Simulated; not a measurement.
Starting structure for Cu on the 1x1 (101) (indexed on the two-atom tetragonal cell) surface of TiAl (cut with top plane Al + Ti), one in a 2x1 cell, started at the site 'top Ti'.

```xyz
17
Lattice="5.6510 0.0000 0.0000 0.0000 4.9523 0.0000 0.0000 0.0000 26.0000" Properties=species:S:1:pos:R:3 pbc="T T T"
Al     0.0000     3.2727     9.4538
Al     2.8255     3.2727     9.4538
Ti     1.4127     0.8065     9.5916
Ti     4.2382     0.8065     9.5916
Al     0.0000     1.7228    11.8277
Al     2.8255     1.7228    11.8277
Ti     1.4127     4.1996    11.8549
Ti     4.2382     4.1996    11.8549
Al     0.0000     0.1215    14.1723
Al     2.8255     0.1215    14.1723
Ti     1.4127     2.5970    14.1451
Ti     4.2382     2.5970    14.1451
Al     0.0000     3.5239    16.5462
Al     2.8255     3.5239    16.5462
Ti     1.4127     1.0378    16.4084
Ti     4.2382     1.0378    16.4084
Cu     1.4127     1.0378    19.4062
```

Calculation: PBE (plane waves to 420 eV, PAW).

Set-up: 17 atoms, 7.1 Å thick at the start under the adsorbate (thin: gaps and levels are the slab's own); mesh 5x6x1; 0.1 eV smearing; dipole correction on; 8 atoms held, the rest relaxed; start symmetry kept, larger cells not searched; no spin, no spin-orbit, no U, no dispersion correction. Held atoms (counted from 1): 1, 2, 3, 4, 5, 6, 7, 8.

Q: Which atoms move most when this structure relaxes, how far, and what energy is gained?

A: the energy falls by 1.44 eV. At the end it is bonded to 2 Al + 1 Ti. In PBE this state lies 0.08 eV over the lowest of the starts that converged ('hollow Al-Ti-Ti over Al at depth 4.7 Å'). Moves over a fifth of the largest (Å, atoms counted from 1):

| atom | Δx | Δy | Δz |
|---|---|---|---|
| Cu17 | 0.00 | 1.37 | -1.14 |

Path of the relaxation:

| step | E − E_final (eV) | largest force component (eV/Å) |
|---|---|---|
| 1 | 1.437 | 1.449 |
| 3 | 0.824 | 1.200 |
| 4 | 0.632 | 0.555 |
| 6 | 0.405 | 0.330 |
| 8 | 0.203 | 0.450 |
| 10 | 0.046 | 0.151 |
| 11 | 0.010 | 0.072 |
| 13 | 0.000 | 0.026 |
